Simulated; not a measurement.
**Mg2Sn: isotropic strain −1.00 %**

The reference is Mg2Sn (space group Fm-3m, No. 225; a = 6.8176 Å; relaxed with 0.1 eV smearing).

Perturbation: the cell is scaled by 0.9900 in all directions; the atoms relax in the strained cell.

Method: Kohn–Sham DFT with the PBE functional, run with PAW and 420 eV plane waves, without spin-orbit coupling. Γ-centred 15×15×15 mesh, Fermi–Dirac width 0.1 eV.

* **Volume per atom**: 25.62 Å³ (base 26.41 Å³)
* **Space group**: Fm-3m (No. 225) (base Fm-3m (No. 225))
* **Energy relative to the base (free energy F)**: +3.1 meV/atom
* **Pressure**: 1.3 GPa (base 0.0 GPa)
* **Band gap**: zero (base zero)

Cost of the whole job for the changed cell (relaxation, final SCF and bands): very roughly 13 core-seconds.

Whether these cells are dynamically stable was not tested.
